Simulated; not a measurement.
## CdS, response to strain

The reference is CdS in the zinc blende structure (space group F-43m, No. 216; a = 5.927 Å). Axes: x, y, z lie along the cube axes.

Strains are applied to the cell and any free atomic positions relax.

Calculations: plane-wave PAW DFT at the PBE level (unnamed code 420 eV), no SOC.

Notes on the quantities. energy relative to the base: free energy F.

```json
[
 {"change": "base", "band gap": "1.04 eV", "energy relative to the base": "0 meV/atom", "volume per atom": "26.02 Å³"},
 {"change": "tensor shear ε_xy = +0.29 %", "band gap": "1.03 eV", "energy relative to the base": "+0.1 meV/atom", "volume per atom": "26.02 Å³"},
 {"change": "tensor shear ε_xy = +1.14 %", "band gap": "1.00 eV", "energy relative to the base": "+1.1 meV/atom", "volume per atom": "26.02 Å³"},
 {"change": "tensor shear ε_xy = +2.00 %", "band gap": "0.96 eV", "energy relative to the base": "+3.3 meV/atom", "volume per atom": "26.01 Å³"},
 {"change": "tensor shear ε_xy = +0.57 %", "band gap": "1.02 eV", "energy relative to the base": "+0.3 meV/atom", "volume per atom": "26.02 Å³"},
 {"change": "tensor shear ε_xy = +1.71 %", "band gap": "0.97 eV", "energy relative to the base": "+2.4 meV/atom", "volume per atom": "26.01 Å³"},
 {"change": "tensor shear ε_xy = +0.86 %", "band gap": "1.01 eV", "energy relative to the base": "+0.6 meV/atom", "volume per atom": "26.02 Å³"},
 {"change": "tensor shear ε_xy = +1.43 %", "band gap": "0.98 eV", "energy relative to the base": "+1.7 meV/atom", "volume per atom": "26.02 Å³"}
]
```

No phonon test of stability was made.
